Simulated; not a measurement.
## A computed series for W: response to strain

Consider W in the bcc (W type) structure (space group Im-3m, No. 229; relaxed with 0.1 eV smearing).

```
W
1.0
   -1.59190     1.59190     1.59190
    1.59190    -1.59190     1.59190
    1.59190     1.59190    -1.59190
W
1
Direct
  0.00000   0.00000   0.00000
```

Cartesian axes are those of the cell as printed.

Strains are applied to the cell and any free atomic positions relax; under biaxial strain the out-of-plane vector relaxes too.

The values are results of PBE, no spin-orbit coupling, not measurements.

Candidates:
(a) biaxial strain −1.00 %, plane normal [001], relaxed out of plane
(b) biaxial strain +2.50 %, plane normal [001], relaxed out of plane
(c) biaxial strain +2.00 %, plane normal [001], relaxed out of plane
(d) biaxial strain −0.50 %, plane normal [001], relaxed out of plane
(e) biaxial strain +1.50 %, plane normal [001], relaxed out of plane

**Question.** Order them by out-of-plane strain, lowest first.

**Answer.** (b) biaxial strain +2.50 %, plane normal [001], relaxed out of plane (-1.82 %), (c) biaxial strain +2.00 %, plane normal [001], relaxed out of plane (-1.48 %), (e) biaxial strain +1.50 %, plane normal [001], relaxed out of plane (-1.12 %), (d) biaxial strain −0.50 %, plane normal [001], relaxed out of plane (+0.40 %), (a) biaxial strain −1.00 %, plane normal [001], relaxed out of plane (+0.81 %)

No phonon test of stability was made. The final runs are not spin-polarised.
